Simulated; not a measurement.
The complex Si vacancy + 1 H in metastable 2H silicon carbide (the Si site; 1 H on the vacancy's neighbours) and its isolated parts, with the Fermi level 1.20 eV above the valence-band maximum, each in its stable bound charge state.

Computed with PBE, PAW (plane waves to 420 eV). Cell and caveats: 96-site cell; 2×2×2 shifted k-points; host gap 2.31 eV; charged states image-corrected; the complex's −1 state has local moments that cancel, with no net moment; flagged in the runs: for all three defects, a host whose relaxation on this sampling wasn't shown to rest.

| defect | charge | E_f, elements as references (eV) |
|---|---|---|
| Si vacancy | −1 | 7.01 |
| H interstitial started at a bond centre [bond centre of Si and C, 1.89 Å] | −1 | 2.33 |
| Si vacancy + 1 H | −1 | 5.26 |

Binding energy, the parts less the complex: 7.01 + 2.33 − (5.26) = 4.08 eV, bound. The charge changes by +1 on pairing, so the value moves with the Fermi level.
